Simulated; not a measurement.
Rock-salt NbN (cubic form, which distorts at low temperature), treated with r²SCAN (plane waves, PAW).

Run with plane-wave cutoff 560 eV, 22×22×22 k mesh, Fermi–Dirac smearing 0.05 eV, no spin polarisation, scalar-relativistic PAW data made under PBE.

Pressure at four volumes; x = ln(V/10.730 Å³). One pressure is withheld.

| V (Å³/atom) | x | P (GPa) |
|---|---|---|
| 10.086 | -0.0619 | ? |
| 10.301 | -0.0408 | 14.42 |
| 10.730 | 0.0000 | 0.01 |
| 11.374 | 0.0583 | -16.56 |

Task: Pass a parabola P(x) through the three rows shown, estimate the bulk modulus and its pressure derivative near zero pressure, and predict the withheld pressure.

Result: Slopes between the rows: (0.01 − (14.42))/(0.0000 − (-0.0408)) = -353.19 and (-16.56 − (0.01))/(0.0583 − (0.0000)) = -284.22 GPa. Their difference over the span 0.0991 is c = 68.97/0.0991 = 696.0 GPa, so P(x) = 14.42 + (-353.19)(x − (-0.0408)) + 696.0 (x − (-0.0408))(x − (0.0000)). At the middle row B = −dP/dx = −[-353.19 + 696.0 × 0.0408] = 324.8 GPa, and B′ = dB/dP = 2c/B = 4.3. At x = -0.0619 the parabola gives 22.78 GPa; the run gives 22.88 GPa. The Birch–Murnaghan fit to the energies at all volumes has B0 = 323 GPa and B′ = 4.4.

Measured, for comparison: bulk modulus 292 GPa (temperature not stated, no zero-point or thermal correction, from elastic constants; as tabulated in arXiv:1102.4063). Computed (rounded) less measured: bulk modulus +11 %.

Note: symmetry holds this phase in the static calculation, where it need not be a minimum.

The program is an electronic-structure code.
